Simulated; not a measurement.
# How the equilibrium lattice constant a of HfO₂ (P4₂/nmc, No. 137, 6 atoms in the cell; start mp-1018721; high-temperature phase) moves with the method

No measured value is used here.

```
level (code)           value (Å)
---------------------  ---------
LDA               3.537
PBE               3.604
PBEsol            3.567
PBE-D3(BJ)        3.587
PBE-D4            3.589
r²SCAN            3.577
r²SCAN-D4         3.571
r²SCAN+rVV10      3.569
```

Density-functional levels without +SOC have no spin–orbit coupling. LDA, PBE, PBEsol, PBE-D3(BJ), PBE-D4, r²SCAN, r²SCAN-D4, r²SCAN+rVV10: the relaxation could not lower the start's symmetry, so the cell can be a saddle point above a distorted one. The program's density-functional and Hartree–Fock values are scalar-relativistic unless marked +SOC, with PAW data made under PBE.

A start named mp-… is a Materials Project structure, which need not be a measured phase.

The program is an electronic-structure code.
